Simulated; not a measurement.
Given:

```yaml
crystal:
  lattice:
    - [4.34189, 0.00000, 0.00000]
    - [2.17094, 3.76019, 0.00000]
    - [0.00000, 0.00000, 7.36247]
  atoms:
    - { symbol: Pb, position: [0.00000, 0.00000, 0.00000] }
    - { symbol: I, position: [0.33333, 0.33333, 0.27179] }
    - { symbol: I, position: [0.66667, 0.66667, 0.72821] }
```

No spin polarisation.

Method: r2SCAN+rVV10/PAW, spin-orbit coupling left out, earlier PAW set. Γ-centred 8×8×5 mesh, Fermi–Dirac width 0.05 eV.

Predict the in-plane stress and band gap.

The mean in-plane stress (compression positive) is +1.6 GPa. The band gap comes out as 2.72 eV.

Spin-orbit coupling, missing from the scalar runs, can matter with I and Pb. The cells carry an imposed strain or load. Stability against distortions was not tested. The cell was made from PbI2 in the CdI2 type structure (space group P-3m1, No. 164) by this change: biaxial strain −4.79 %, plane normal [001], relaxed out of plane.
